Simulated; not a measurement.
We consider CdI2 (P3m1, No. 156, 9 atoms in the cell; start mp-570437; a measured phase of this formula has another space group), described by PBE (PAW).

Settings: plane-wave cutoff 500 eV, 12×12×2 k mesh (along the axes of the cell as run), Fermi–Dirac smearing 0.05 eV, scalar-relativistic PAW data made under PBE.

Cell (relaxed at this level):

CdI₂ has the trigonal space group P3m1 (No. 156), Pearson symbol hP9. Lattice parameters: a = 4.330 Å, b = 4.330 Å, c = 23.223 Å, α = 90.00°, β = 90.00°, γ = 120.00°. Cd1 on 1a sees 6 I at 3.033 Å (octahedral). Cd2 on 1b sees 6 I at 3.033 Å (octahedral). Cd3 on 1b sees 6 I at 3.033 Å (octahedral). I1 on 1a sees 3 Cd at 3.033 Å (trigonal pyramidal). I2 on 1c is surrounded by 3 Cd at 3.033 Å (trigonal pyramidal). I3 on 1c has 3 Cd at 3.033 Å (trigonal pyramidal). I4 on 1a sees 3 Cd at 3.033 Å (trigonal pyramidal). I5 on 1b sees 3 Cd at 3.033 Å (trigonal pyramidal). 1 further independent sites are not listed. (Neighbours: up to the widest gap in distance over summed covalent radii, below 1.35, at either atom; cation-cation and far metal-metal contacts left out.)

### Question
Estimate the band gap that the calculation returns.

### Answer

band gap: 2.41 eV (on the SCF k mesh)

Note: the relaxation could not lower the start's symmetry, so the cell can be a saddle point above a distorted one; the cell has widely spaced layers and the level no dispersion term, so their spacing and the moduli can rest on weak binding.

Spin–orbit coupling is not included; with these elements it can move the gap by several tenths of an eV or more.

The computed numbers hold no vibrational or temperature effects.

It cost very roughly 20 core-minutes of CPU time.

A start named mp-… is a Materials Project structure, which need not be a measured phase.

The program is an electronic-structure code.
